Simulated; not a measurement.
**How far PBE and r2SCAN part for ZnTe, uniaxial strain ε_yy = −5.43 %**

The reference is ZnTe in the zinc blende structure (space group F-43m, No. 216; a = 6.1792 Å). Axes: x, y, z lie along the cube axes.

(Cell as relaxed with PBE.)

Levels (PAW, earlier PAW set): PBE (420 eV, scalar-relativistic without spin-orbit coupling); r2SCAN (500 eV, scalar-relativistic without spin-orbit coupling).

Each level relaxes its own structure.

| base | PBE | r2SCAN |
|---|---|---|
| volume per atom | 29.49 Å³ | 28.58 Å³ |
| lattice parameter a | 6.179 Å | 6.115 Å |
| band gap | 1.07 eV | 1.78 eV |

Now apply this change: uniaxial strain ε_yy = −5.43 %, all other strain components held at zero, atoms relaxed at fixed cell.

| quantity | PBE | r2SCAN |
|---|---|---|
| valence-band top at Γ (three highest levels, from the VBM) | 0.00, -0.19, -0.19 eV | 0.00, -0.20, -0.20 eV |
| hole mass (principal values) | 0.088, 0.42, 0.43 mₑ (at Γ) | 0.12, 0.40, 0.40 mₑ (at Γ) |
| pressure (mean of the normal stresses, compression positive) | 27.1 kbar | 31.0 kbar |
| energy relative to the base (free energy F) | +18 meV/atom | +20 meV/atom |

PBE's pressure lies 3.97 kbar below r2SCAN's; PBE's energy relative to the base lies 1.8 meV/atom below r2SCAN's. Neither level is exact; r2SCAN is the comparison here, not a measurement.

With Te present, leaving out spin-orbit coupling can change the band edges. Masses are band curvatures over ±0.01 Å⁻¹ around the edge. Stability against distortions was not tested.
